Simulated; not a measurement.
## Short convergence ladders for NiSb (P3m1, 4 atoms in the cell)

```yaml
crystal:
  lattice:
    - [1.95911, -3.39327, 0.00000]
    - [1.95911, 3.39327, 0.00000]
    - [0.00000, 0.00000, 5.11461]
  atoms:
    - { symbol: Ni, position: [0.00000, 0.00000, 0.50978] }
    - { symbol: Ni, position: [0.00000, 0.00000, 0.00000] }
    - { symbol: Sb, position: [0.33333, 0.66667, 0.25000] }
    - { symbol: Sb, position: [0.66667, 0.33333, 0.75000] }
```

Base method: PBE (plane waves, PAW).

Base settings: basis.ecutwfc = 30.9 Ry; kpoints.mp_grid.grid = 8 8 6; hamiltonian.xc = pbe; hamiltonian.pseudopotentials = {kind: paw} (the program's default PAW files); scf.occupations.method = gaussian; scf.occupations.width = 0.0073 Ry.

The count of work is k-points × plane waves × bands × iterations; it is no time. 

**The cutoff for other potential files**

Level: DFT, PBE, plane waves, harder PAW files (source: dft).

In this ladder: hamiltonian.pseudopotentials = {kind: paw, source: dft}.

The second cell is the first with its lattice scaled by 0.98.

The mesh stays at the base's, so the ladder's end is converged at best in this setting alone.

The first pressure column holds the program's estimate of the finite-basis (Pulay) stress, which hides part of the cutoff error; the other is without it.

Only quantities that move along the ladder and can be compared are tabulated.

| basis.ecutwfc | free energy less the last step's (meV/atom) | energy of the compressed cell less the first (meV/atom) | pressure (GPa) | pressure without the Pulay estimate (GPa) | largest difference of a force vector from the last step's (eV/Å) | count of work / last |
|---|---|---|---|---|---|---|
| 30.5 Ry | 4699.77 | 51.15 | 3.39 | -221.70 | 0.296 | 0.095 |
| 37.1 Ry | 870.67 | 51.90 | 3.98 | -48.02 | 0.020 | 0.14 |
| 47.4 Ry | 48.01 | 57.69 | 4.84 | 0.38 | 0.000 | 0.18 |
| 57.3 Ry | 1.45 | 57.42 | 4.81 | 4.62 | 0.000 | 0.27 |
| 67.6 Ry | 0.24 | 57.39 | 4.81 | 4.81 | 0.000 | 0.35 |
| 81.2 Ry | 0.15 | 57.39 | 4.81 | 4.81 | 0.000 | 0.47 |
| 101.4 Ry | 0.07 | 57.39 | 4.81 | 4.81 | 0.000 | 0.65 |
| 135.2 Ry | 0.00 | 57.39 | 4.81 | 4.81 | 0.000 | 1.0 |

Coarsest basis.ecutwfc that holds the forces within 0.005 eV/Å of the last step, with all finer ones: 47.4 Ry, at 0.18 of the last step's count of work; the step before is off by 0.020 eV/Å.

Coarsest basis.ecutwfc that holds the free energy within 5 meV/atom of the last step, with all finer ones: 57.3 Ry, at 0.27 of the last step's count of work; the step before is off by 48 meV/atom.

Coarsest basis.ecutwfc that holds the energy of the compressed cell less the first within 1 meV/atom of the last step, with all finer ones: 47.4 Ry, at 0.18 of the last step's count of work; the step before is off by 5.5 meV/atom.

The energy difference between the two cells stays within 1 meV/atom of the last step's from 47.4 Ry on, the total only from 67.6 Ry on: much of the error is common to both cells and cancels.

At the lowest cutoff the pressure without the Pulay estimate lies 227 GPa under the last step's, the usual sign of Pulay stress in an incomplete plane-wave basis.

**The density cutoff**

The mesh stays at the base's, so the ladder's end is converged at best in this setting alone.

Only quantities that move along the ladder and can be compared are tabulated.

| basis.ecutrho_ratio | free energy less the last step's (meV/atom) | pressure (GPa) | largest difference of a force vector from the last step's (eV/Å) |
|---|---|---|---|
| 2 | -4.58 | 5.12 | 0.009 |
| 3 | -0.07 | 4.82 | 0.000 |
| 4 | 0.00 | 4.82 | 0.000 |
| 5 | 0.00 | 4.82 | 0.000 |
| 6 | 0.00 | 4.82 | 0.000 |
| 8 | 0.00 | 4.82 | 0.000 |
| 10 | 0.00 | 4.82 | 0.000 |
| 12 | 0.00 | 4.82 | 0.000 |
| 16 | 0.00 | 4.82 | 0.000 |

Coarsest basis.ecutrho_ratio that holds the pressure within 0.2 GPa of the last step, with all finer ones: 3; the step before is off by 0.29 GPa.

Coarsest basis.ecutrho_ratio that holds the free energy within 2 meV/atom of the last step, with all finer ones: 3; the step before is off by 4.6 meV/atom.

Coarsest basis.ecutrho_ratio that holds the forces within 0.005 eV/Å of the last step, with all finer ones: 3; the step before is off by 0.009 eV/Å.

On the base run: the starting cell has typed, rounded lattice constants, without a prior relaxation at this level. Its lattice was rescaled by up to half a per cent. One atom was moved a little off its site on purpose. Spin polarisation is off. In the base run, with a pressure of about 5 GPa the cell is away from its equilibrium volume at this level.

Keys are those of the program.
